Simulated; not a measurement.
Take a 12-atom supercell of CrO2 in the rutile structure (space group P4_2/mnm, No. 136; ferromagnetic) at its relaxed geometry as the base.

```xyz
12
Lattice="4.4446 0.0000 -2.9209 0.0000 4.4446 -2.9209 0.0000 4.4446 2.9209" Properties=species:S:1:pos:R:3 pbc="T T T"
Cr     0.0000     0.0000     0.0000
Cr     0.0000     4.4446     0.0000
Cr     2.2223     6.6668    -1.4604
Cr     2.2223     2.2223    -1.4604
O      1.3493     1.3493     0.0000
O      1.3493     5.7938     0.0000
O      3.5715     5.3176    -1.4604
O      3.5715     5.3176    -4.3813
O      0.8730     3.5715     1.4604
O      0.8730     3.5715    -1.4604
O      3.0953     3.0953     0.0000
O      3.0953     3.0953    -2.9209
```

The values are results of DFT with PBE, PAW potentials and a 420 eV plane-wave cutoff, without spin-orbit coupling, not measurements.

For the base:

```
Quantity   Result
--------  -------
Pressure  0.0 GPa
```

Perturbation: one Cr atom is replaced by O, atoms relaxed at fixed cell, starting from a slightly rattled geometry.

Task: Estimate the effect on the largest displacement of a host atom from its site in the perfect cell.

Result: The largest displacement of a host atom from its site in the perfect cell amounts to 0.38 Å.

Task: Predict the new pressure.

Result: The pressure goes from zero to 9.9 GPa.

Task: What happens to the shift of the substituted atom off its lattice site?

Result: The shift of the substituted atom off its lattice site comes out as 0.92 Å.

The cell is small, so the values are those of an ordered compound at a high defect concentration; dilute-limit values will differ. No Hubbard U is applied and the magnetic state is the run's own (CrO3 magnetic; CrO2 ferromagnetic); small cells can't hold the antiferromagnetic order that many such compounds have, so gaps and moments can be off. The defect cell is spin-polarised and ends with 2.0 μB.
